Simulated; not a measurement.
Starting geometry of a relaxation of a model of amorphous Si27N40B4, as a machine-learned potential (CHGNet) left it. It is a model cell: composition and starting density were chosen by hand, and all elements were melted together.

```yaml
crystal:
  lattice:
    - [9.21594, 0.00000, 0.00000]
    - [0.00000, 9.21594, 0.00000]
    - [0.00000, 0.00000, 9.21594]
  atoms:
    - { symbol: Si, position: [0.49089, 0.98644, 0.51250] }
    - { symbol: Si, position: [0.46332, 0.36668, 0.08678] }
    - { symbol: Si, position: [0.03862, 0.05279, 0.23421] }
    - { symbol: Si, position: [0.55844, 0.33629, 0.85252] }
    - { symbol: Si, position: [0.56241, 0.83554, 0.24468] }
    - { symbol: Si, position: [0.31468, 0.81447, 0.72129] }
    - { symbol: Si, position: [0.18106, 0.20254, 0.48643] }
    - { symbol: Si, position: [0.21254, 0.44045, 0.86590] }
    - { symbol: Si, position: [0.61349, 0.64852, 0.73172] }
    - { symbol: Si, position: [0.07109, 0.75426, 0.92127] }
    - { symbol: Si, position: [0.94026, 0.30750, 0.24907] }
    - { symbol: Si, position: [0.71788, 0.44969, 0.47845] }
    - { symbol: Si, position: [0.58643, 0.08198, 0.04760] }
    - { symbol: Si, position: [0.51608, 0.65184, 0.50170] }
    - { symbol: Si, position: [0.36582, 0.10378, 0.26284] }
    - { symbol: Si, position: [0.88196, 0.09038, 0.95371] }
    - { symbol: Si, position: [0.71446, 0.17068, 0.64762] }
    - { symbol: Si, position: [0.71402, 0.54355, 0.17377] }
    - { symbol: Si, position: [0.96585, 0.27279, 0.69418] }
    - { symbol: Si, position: [0.81435, 0.58325, 0.86274] }
    - { symbol: Si, position: [0.99310, 0.72934, 0.59454] }
    - { symbol: Si, position: [0.03129, 0.96567, 0.68534] }
    - { symbol: Si, position: [0.02048, 0.56166, 0.08706] }
    - { symbol: Si, position: [0.90940, 0.76862, 0.27374] }
    - { symbol: Si, position: [0.32276, 0.91063, 0.03851] }
    - { symbol: Si, position: [0.13847, 0.53053, 0.36567] }
    - { symbol: Si, position: [0.37348, 0.41436, 0.37054] }
    - { symbol: N, position: [0.43473, 0.66984, 0.67866] }
    - { symbol: N, position: [0.38202, 0.38411, 0.91354] }
    - { symbol: N, position: [0.73309, 0.98654, 0.99223] }
    - { symbol: N, position: [0.66018, 0.48366, 0.80781] }
    - { symbol: N, position: [0.05922, 0.44603, 0.22046] }
    - { symbol: N, position: [0.89186, 0.89022, 0.58608] }
    - { symbol: N, position: [0.54764, 0.19102, 0.73788] }
    - { symbol: N, position: [0.43127, 0.95753, 0.68660] }
    - { symbol: N, position: [0.52544, 0.46036, 0.46112] }
    - { symbol: N, position: [0.60843, 0.26722, 0.02414] }
    - { symbol: N, position: [0.08894, 0.13513, 0.63560] }
    - { symbol: N, position: [0.22230, 0.01010, 0.17337] }
    - { symbol: N, position: [0.72577, 0.72422, 0.23737] }
    - { symbol: N, position: [0.21970, 0.39153, 0.47694] }
    - { symbol: N, position: [0.42494, 0.77755, 0.12717] }
    - { symbol: N, position: [0.43635, 0.03681, 0.94594] }
    - { symbol: N, position: [0.84367, 0.17163, 0.79178] }
    - { symbol: N, position: [0.34670, 0.10325, 0.44777] }
    - { symbol: N, position: [0.49274, 0.81939, 0.41952] }
    - { symbol: N, position: [0.31002, 0.58196, 0.29899] }
    - { symbol: N, position: [0.94988, 0.16931, 0.10723] }
    - { symbol: N, position: [0.96654, 0.64989, 0.76899] }
    - { symbol: N, position: [0.70042, 0.62997, 0.55732] }
    - { symbol: N, position: [0.01188, 0.74626, 0.11838] }
    - { symbol: N, position: [0.68259, 0.04180, 0.51130] }
    - { symbol: N, position: [0.90180, 0.94615, 0.32262] }
    - { symbol: N, position: [0.52741, 0.53135, 0.14330] }
    - { symbol: N, position: [0.07827, 0.37354, 0.78012] }
    - { symbol: N, position: [0.04592, 0.19146, 0.35620] }
    - { symbol: N, position: [0.53802, 0.02609, 0.21929] }
    - { symbol: N, position: [0.00473, 0.65557, 0.42007] }
    - { symbol: N, position: [0.23691, 0.83914, 0.89286] }
    - { symbol: N, position: [0.95277, 0.92046, 0.87382] }
    - { symbol: N, position: [0.77975, 0.41108, 0.29882] }
    - { symbol: N, position: [0.84328, 0.51754, 0.03338] }
    - { symbol: N, position: [0.81225, 0.32022, 0.57762] }
    - { symbol: N, position: [0.71116, 0.74930, 0.85468] }
    - { symbol: N, position: [0.15853, 0.58170, 0.96888] }
    - { symbol: N, position: [0.15310, 0.83041, 0.62938] }
    - { symbol: N, position: [0.37659, 0.28822, 0.22780] }
    - { symbol: B, position: [0.82148, 0.96135, 0.46819] }
    - { symbol: B, position: [0.78954, 0.87693, 0.89543] }
    - { symbol: B, position: [0.46563, 0.06263, 0.79310] }
    - { symbol: B, position: [0.40676, 0.63258, 0.18360] }
```

Method: PBE, scalar-relativistic without spin-orbit coupling (plane waves to 420 eV, PAW). Sampling: the zone centre alone; Fermi-Dirac width 0.02 eV; no spin polarisation. The cell may change its volume and shape.

Cut-offs for bonds: Si-Si 2.60 Å, Si-N 2.12 Å, Si-B 2.28 Å, N-N 1.70 Å, N-B 1.86 Å, B-B 1.97 Å. Two cations that share two anions don't count as bonded, nor two that share one unless they lie closer than Si-Si 2.38 Å, Si-B 2.09 Å, B-B 1.80 Å.

**Question.** What does the relaxation do?

**Answer.** The energy falls by 32 meV/atom in 13 steps, and the largest force component goes from 0.99 to 0.007 eV/Å. Self-consistency was reached. The volume changes by +1.1 %, to 791.1 Å³ (the energy change holds a step of up to some meV/atom where a fresh plane-wave basis is taken at the new cell). Stress components of up to 0.0 GPa stay. Mean coordination at one set of cut-offs (metal atoms count anions alone where O, N, F or Cl are present): Si 4.00 to 4.00, N 3.00 to 3.00, B 3.00 to 3.00. A later run seeded with moments lost them.

**Question.** Which 6 atoms move most, and how (Å, apart from the cell's own change and a common shift)?

**Answer.** 
```csv
atom,dx,dy,dz
N55,-0.05,-0.03,0.15
Si20,0.13,-0.06,0.02
N52,-0.03,0.13,0.00
N49,0.12,0.04,-0.02
N31,0.10,-0.02,0.07
N36,0.00,0.10,-0.04
```
